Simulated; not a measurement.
Take Ta in the bcc (W type) structure (space group Im-3m, No. 229; a = 3.3205 Å; relaxed with 0.1 eV smearing) as the base. Axes: x, y, z lie along the cube axes.

Method: PBE, no spin-orbit coupling.

Base values:

- Pressure = 0.0 GPa
- Shortest interatomic distance = 2.876 Å

Perturbation: the cell is stretched by 2.82 % along y with no lateral relaxation, atoms relaxed at fixed cell.

Problem. What happens to the energy relative to the base?

Solution. The energy increases by 11 meV/atom.

Problem. What happens to the pressure?

Solution. The pressure (mean of the normal stresses, compression positive) goes from zero to -5.1 GPa.

Problem. Predict the new shortest interatomic distance.

Solution. The shortest interatomic distance increases by 0.027 Å (2.876 Å → 2.903 Å).

The cells carry an imposed strain or load. Stability against distortions was not tested. All final runs are without spin polarisation.
